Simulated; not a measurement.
Take a 16-atom supercell of LiBr in the rock salt structure (space group Fm-3m, No. 225; a = 5.480 Å) at its relaxed geometry as the base.

Level of theory: r2SCAN (PAW, without spin-orbit coupling).

Before the change:

The mean distance from the defect site to its nearest host atoms is 2.74 Å and the pressure is 0.0 GPa.

The change: a neutral Li vacancy, atoms relaxed at fixed cell, starting from a slightly rattled geometry.

**Question.** Predict the new largest displacement of a host atom from its site in the perfect cell, mean distance from the defect site to its nearest host atoms and pressure.

**Answer.** The largest displacement of a host atom from its site in the perfect cell comes out as 0.04 Å; the mean distance from the defect site to its nearest host atoms goes up by 0.03 Å (2.74 Å → 2.77 Å); the pressure goes from zero to -0.4 GPa.

Other magnetic orders, which the real material may have, were not ruled out. The cell is small, so the values are those of an ordered compound at a high defect concentration; dilute-limit values will differ. A case with no gap was solved on a k-mesh chosen for an insulator, which is coarse for it. The defect cell is spin-polarised and ends with 1.0 μB.
